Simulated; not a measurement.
We look at the energy of the free W(110) sheet (cell A) over W (bcc, Im-3m). Reaction: 2 W (bcc) → cell A. The sign is products less reactants. The value is per atom of the right-hand side.

Cell A: a sheet of composition W2 laid out as a (110) plane of W (bcc, Im-3m), 2 atoms, oblique cell of 3.18 × 2.76 Å (7.2 Å²), symmetry Cmme, 2.1 Å thick under 16 Å of vacuum, in-plane vectors held at the crystal's; planes from bottom to top: W × 2; all atoms within 0.5 Å of the crystal's sites, so no reconstruction; a model cell; spin state with PBE: run without spin, k-point mesh 18×20×1.
```
CELL_PARAMETERS angstrom
      3.18370     0.00000     0.00000
      1.59185     2.25122     0.00000
      0.00000     0.00000    18.25122
ATOMIC_POSITIONS crystal
  W  0.50000 0.00000 0.44322
  W  0.00000 0.00000 0.55678
```

Reference: W (bcc, Im-3m), 1 atom in the cell, a perfect crystal on lattice vectors that match the other cells'; spin state with PBE: run without spin, k-point mesh 18×20×20 on the run's own vectors.

Computed with an electronic-structure code (plane waves, PAW), the program's default PAW set, cutoff 420 eV, 500 eV for r2SCAN. The structures are at rest with PBE, within the held lattices; other levels are single points on them. Neutral cells; Fermi-Dirac smearing of at most 0.10 eV in the solids, energies taken to zero width. The lattices are those relaxed with PBE or held as stated, so at other levels the solids can be strained, which adds to the spread. A dispersion term (D3(BJ), or D4 for r2SCAN) was computed beside these levels and is taken off wherever the name lacks it. Static lattices, no vibrational contributions. The runs are scalar-relativistic, without spin-orbit coupling. Cell A has symmetry Cmme and got no random move, so less symmetric positions, which may lie lower, weren't tried.

### Question
What value does r2SCAN give?

### Answer
1506 meV/atom, for 2 W (bcc) → cell A.

### Question
List the value at the remaining levels and say how far they part.

### Answer
```tsv
Functional	value (meV/atom)	less r2SCAN
PBE	1390	-116
```

The levels span 116 meV/atom, from PBE (1390) to r2SCAN (1506).

The program is a quantum-chemistry and plane-wave code.
